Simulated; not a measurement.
**CsPbBr3: stress against strain**

CsPbBr3 (cubic perovskite, Pm-3m, 43.260 Å³/atom at rest, cube axes along x, y and z) under a strain ε along a cube axis (axis z), the other axes held. PBE in a plane-wave DFT program (PAW, default set), 420 eV, 6×6×6 Γ-centred mesh, Fermi-Dirac smearing 0.05 eV; ions are relaxed within the symmetry of each cell. Stress is positive for a compressed cell.

Here s stands for strain and y for stress zz.

| strain (%) | stress zz (GPa) |
|---|---|
| -1.20 | 0.55 |
| -0.60 | 0.26 |
| 0.00 | 0.00 |
| 0.60 | -0.25 |
| 1.20 | -0.47 |
| 3.00 | ? |

Taking a straight line for y over the 5 complete rows: Means: s 0, y 0.018. About the means, the sum of products is -1.5300 and the sum of squares of s is 3.6000; the slope is their ratio. Least squares gives y = 0.018 - 0.4250·s. Residuals (row less fit): 0.022, -0.013, -0.018, -0.013, 0.022; standard error 0.023 (degrees of freedom: 3). The slope gives the elastic constant C11 = 42 ± 1.2 GPa.

Task: Estimate the missing y (s = 3.00); what did the run itself give?

Result: y = 0.018 - 0.4250 × 3.0 = -1.257 GPa. The calculation gives -1.06 GPa, 0.197 GPa above the prediction (12.2 % of the range of y over all six rows, this one included). The row lies outside the fitted rows, so this is an extrapolation. From the scatter of the fitted rows alone, a prediction at this place has a standard error of 0.045 GPa, so the miss is 4.4 times that.

One order more, fitted to all 11 runs of the series, follows each within 0.01, so the miss is the next term of a smooth law. The primitive cell can neither tilt nor turn polar against its symmetry, as such crystals can under strain. CsPbBr3 is here the ideal cubic form; the compound distorts at low or room temperature. Rows are the converged runs of the series near zero and its far end; series whose fitted rows scatter by over a few per cent of the range, as at a crossing or softening among them, aren't shown in this form. Most that stay on the fit to the last digits aren't either.
